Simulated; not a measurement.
Starting structure for the (111) surface of fcc Pd, one added row of Pd in 4 (bottom of the slab: a bare face, its two planes held).

```xyz
25
Lattice="2.7886 0.0000 0.0000 -5.5772 9.6600 0.0000 0.0000 0.0000 30.0000" Properties=species:S:1:pos:R:3 pbc="T T T"
Pd    -4.1829     8.8550     8.1018
Pd     0.0000     1.6100     8.1018
Pd    -1.3943     4.0250     8.1018
Pd    -2.7886     6.4400     8.1018
Pd    -2.7886     8.0500    10.3786
Pd     1.3943     0.8050    10.3786
Pd     0.0000     3.2200    10.3786
Pd    -1.3943     5.6350    10.3786
Pd    -4.1829     7.2450    12.6555
Pd     0.0000     0.0000    12.6555
Pd    -1.3943     2.4150    12.6555
Pd    -2.7886     4.8300    12.6555
Pd    -2.7886     6.4400    14.9324
Pd    -4.1829     8.8550    14.9324
Pd     0.0000     1.6100    14.9324
Pd    -1.3943     4.0250    14.9324
Pd    -1.3943     5.6350    17.2093
Pd    -2.7886     8.0500    17.2093
Pd     1.3943     0.8050    17.2093
Pd     0.0000     3.2200    17.2093
Pd    -2.7886     4.8300    19.4862
Pd    -4.1829     7.2450    19.4862
Pd     0.0000     0.0000    19.4862
Pd    -1.3943     2.4150    19.4862
Pd    -1.3943     4.0250    21.8982
```

Calculation: PBE (plane waves to 420 eV, PAW).

Set-up: 25 atoms, 13.8 Å thick at the start; mesh 15x4x1; 0.1 eV smearing; dipole correction on; 8 atoms held, the rest relaxed; no symmetry held; no spin, no spin-orbit, no U. Held atoms (counted from 1): 1, 2, 3, 4, 5, 6, 7, 8.

Question: Which atoms move most when this structure relaxes, how far, and what energy is gained?

Answer: the energy falls by 0.26 eV. It is one candidate, not shown to be the stable structure of the face. Moves over a fifth of the largest (Å, atoms counted from 1):

```csv
atom,Δx,Δy,Δz
Pd25,0.00,-0.07,-0.35
Pd21,0.00,0.07,-0.03
```

Path of the relaxation:

```
step  E − E_final (eV)  largest force component (eV/Å)
----  ----------------  ------------------------------
1                0.262                           1.285
2                0.038                           0.392
3                0.006                           0.234
4                0.000                           0.018
5                0.000                           0.018
```
